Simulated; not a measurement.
## zincblende ZnS (F-43m) under biaxial stress in the (111) plane: levels of theory

```cif
data_SZn
_chemical_formula_sum 'Zn1 S1'
_space_group_name_H-M_alt 'P 1'
_space_group_IT_number 1
_cell_length_a 3.78763
_cell_length_b 3.78763
_cell_length_c 3.78763
_cell_angle_alpha 60.000
_cell_angle_beta 60.000
_cell_angle_gamma 60.000
loop_
_space_group_symop_operation_xyz
  'x, y, z'
loop_
_atom_site_label
_atom_site_type_symbol
_atom_site_fract_x
_atom_site_fract_y
_atom_site_fract_z
_atom_site_occupancy
Zn1 Zn 0.00000 0.00000 0.00000 1
S1 S 0.25000 0.25000 0.25000 1
```

The cells are shared (cell and atoms relaxed with PBEsol, then loaded; tension negative); 2 levels. SOC is spin-orbit coupling.

```tsv
Level	gap at -2.00 GPa (eV)	gap unloaded (eV)	gap at 2.00 GPa (eV)
PBE+SOC	2.066	2.206	2.230
r2SCAN+SOC	2.620	2.770	2.795
```

Which carries over between levels, the gap or its change?

Changes against zero load: PBE+SOC -0.140 and 0.024 eV; r2SCAN+SOC -0.150 and 0.025 eV. The unloaded gaps spread over 0.564 eV and the shifts over 0.010 eV, so the levels agree better on the shift. Adding the shifts of PBE+SOC to the unloaded gap of r2SCAN+SOC gives 2.630 and 2.794 eV, against 2.620 and 2.795 eV computed.

 Gaps are resolved to about 0.01 eV; the mean electron masses of the levels agree within half at each load. Every relaxation keeps the zincblende phase, so a transition, a distortion that breaks the symmetry or fracture can't show.
